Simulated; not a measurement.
Band offset of CdS/CdSe (001) on CdSe by the potential line-up, from a (001) superlattice of 6 double layers of CdS and 6 of CdSe (both in the zinc blende type), in-plane lattice that of CdSe strained by +2 %; the cell holds Cd12S6Se6 (CdS and CdSe held in this type, which need not be the stable form). Offsets are the edge of CdSe less that of CdS.

Values marked by level come from PBE (plane waves to 420 eV, PAW); HSE06 (plane waves to 420 eV, PAW). Geometries and values that name no level are of the first. No spin–orbit coupling; PBE gaps are too small against experiment. Its k-point mesh 5×5×1, Fermi–Dirac width 0.01 eV. HSE06 ran on meshes of its own (5×5×4, 5×5×3); its edges and gaps are taken over the mesh and over extra points off it, mostly where PBE has its edges.

```json
[
 {"quantity (eV)": "valence edge over the bulk's mean potential (HSE06)", "CdS": "0.291", "CdSe": "-0.215"},
 {"quantity (eV)": "conduction edge over the same (HSE06)", "CdS": "1.984", "CdSe": "1.071"}
]
```

In the superlattice the mean electrostatic potential energy in CdSe lies +0.755 eV against that in CdS (PBE).

Problem. Work out the offsets and the type of alignment.

Solution. Valence: -0.215 − (0.291) + (+0.755) = +0.25 eV. Conduction: 1.071 − (1.984) + (+0.755) = -0.16 eV. The junction is type I (straddling).
